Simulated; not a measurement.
Data:

```
KNbO3
1.0
    3.98788     0.00000     0.00000
    0.00000     3.98788     0.00000
    0.00000     0.00000     4.04989
K Nb O
1 1 3
Direct
  0.00000   0.00000   0.00000
  0.50000   0.50000   0.50000
  0.00000   0.50000   0.50000
  0.50000   0.50000   0.00000
  0.50000   0.00000   0.50000
```

No spin polarisation.

The values are results of r2SCAN (plane waves to 500 eV, PAW, no SOC), not measurements. Settings: 8×8×8 k-points, 0.05 eV Fermi–Dirac smearing.

Task: Predict the smallest direct gap, band gap and gap character.

Result: 
```json
{
 "smallest_direct_gap": "2.60 eV",
 "band_gap": "1.91 eV",
 "gap_character": "indirect, A → Γ"
}
```

Load acts through the strain it causes; cell and atoms are relaxed under it. Stability under load was not tested beyond the relaxation. The cell was made from KNbO$_{3}$ in the cubic perovskite structure (space group Pm-3m, No. 221) by this change: uniaxial stress, 5 GPa tension along z. Many cubic perovskites are stable only at high temperature; tilts and polar distortions were not tested. This is not the structure that KNbO3 has at room temperature and ambient pressure.

The program is an electronic-structure code.
